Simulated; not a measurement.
Defect: interstitial H in wurtzite ZnO, charge state +1. Level of theory: PBE, PAW (plane waves to 420 eV).

Cell of 72 host sites held at the relaxed PBE lattice; one k-point at (0.125, 0.250, 0.250); Fermi-Dirac width 0.01 eV, spin-restricted; finite-size errors left in. Energies are static. The charge state is imposed; whether it is stable for some Fermi level was not computed. Sites that were not tried may lie lower.

Barriers: single points on a 2×2×2 k-point mesh shifted by half a step along c at the bands' geometries.

The step: several atoms move together, H the farthest; the atom moves 1.02 Å along (0.12, -0.14, 0.13) of the unit cell; at the start and at the end the H atom is an interstitial bonded to a host O atom (an O–H group), and a host atom stands off its site; the moving atom starts with neighbours O at 0.97; Zn at 2.11 Å and ends with O at 0.97; Zn at 2.05 Å.

Task: Predict the migration barrier of this step from PBE, PAW.

Result: 0.23 eV forward and 0.090 eV backward. At the saddle the moving atom has neighbours O at 0.98; 2 Zn at 2.11 Å. The check of the saddle point's order was inconclusive, and it lies on a symmetry element of the cell, where a band can be held.
